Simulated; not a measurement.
Element substitutions in TiTe2

Start from TiTe₂ in the CdI2 type structure (space group P-3m1, No. 164; a = 3.6178 Å, c = 6.2248 Å; layered, stacked along the Cartesian z axis).

Each row replaces one element on all its sites; cell and atoms are relaxed.

Computed with PBEsol-D3(BJ) (plane waves to 420 eV, PAW, no spin-orbit coupling).

```csv
case,c/a ratio,shortest interatomic distance
base,1.721,2.712 Å
Te → I,1.830,2.762 Å
Te → Sb,1.960,2.762 Å
Te → H,(withheld),(withheld)
```

**Question.** What belongs in the blanks?

**Answer.** 
- Te → H, c/a ratio: 1.350
- Te → H, shortest interatomic distance: 1.873 Å

Whether these cells are dynamically stable was not tested. As relaxed here, TiSb2 and TiH2 are hypothetical phases, not in the database extracts checked. For TiI2 in this form, whether it has been made was not checked. All final runs are without spin polarisation. TiH2 changed shape or symmetry markedly on relaxing and may have left the parent's structure type. TiI2 and TiSb2 have a high density of states at the Fermi level and may be magnetic at this level.

The program is a quantum-chemistry and plane-wave code.
